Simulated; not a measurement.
Band offset of KTaO3/NaNbO3 (001) on KTaO3 by the potential line-up, from a (001) superlattice of 4 unit cells of KTaO3 and 4 of NaNbO3 (both in the cubic perovskite type), in-plane lattice that of KTaO3; the last plane of NaNbO3 is replaced by that of KTaO3, so both interfaces are alike; the cell holds K4O24Ta5Na4Nb3 (NaNbO3 held in this type, which need not be the stable form; untilted and non-polar, as the cell's symmetry holds it, where a distortion can lie lower). Offsets are the edge of NaNbO3 less that of KTaO3.

Levels used, each named beside its values: PBE (plane waves to 420 eV, PAW); HSE06 (plane waves to 420 eV, PAW). Geometries and values that name no level are of the first. Scalar-relativistic, without spin–orbit coupling; the runs are not spin-polarised; PBE gaps are too small against experiment. Its k-point mesh 6×6×1, Fermi–Dirac width 0.01 eV. HSE06 ran on meshes of its own (5×5×5); its edges and gaps are taken over the mesh and over extra points off it, mostly where PBE has its edges.

```
quantity (eV)                                        KTaO3  NaNbO3
---------------------------------------------------  -----  ------
valence edge over the bulk's mean potential (HSE06)  2.651   2.466
conduction edge over the same (HSE06)                6.117   5.291
```

In the superlattice the mean electrostatic potential energy in NaNbO3 lies +0.356 eV against that in KTaO3 (PBE).

Work out the offsets and the type of alignment.

Valence: 2.466 − (2.651) + (+0.356) = +0.17 eV. Conduction: 5.291 − (6.117) + (+0.356) = -0.47 eV. The junction is type I (straddling).
